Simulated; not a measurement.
Take TlCl in the CsCl type structure (space group Pm-3m, No. 221) as the base.

```xyz
2
Lattice="3.9001 0.0000 0.0000 0.0000 3.9001 0.0000 0.0000 0.0000 3.9001" Properties=species:S:1:pos:R:3 pbc="T T T"
Tl     0.0000     0.0000     0.0000
Cl     1.9500     1.9500     1.9500
```

Cartesian axes are those of the cell as printed.

The values are results of Kohn–Sham DFT with the PBE functional, run with PAW and 420 eV plane waves, no SOC, not measurements.

One thing is altered: the cell is compressed by 3.00 % along z with no lateral relaxation; the atoms relax in the strained cell.

Task: Predict the stress tensor and what it implies for the stiffness.

Result: Stress of the strained cell less that of the base (GPa, compression positive):
```
   0.44    0.00    0.00
   0.00    0.44    0.00
   0.00    0.00    1.28
```

Then −Δσ_ii/ε with ε = -0.0300 gives secant stiffness values (nonlinear terms included at this strain): C33 ≈ 43 GPa, C13 ≈ 15 GPa and C23 ≈ 15 GPa.

Stability against distortions was not tested.
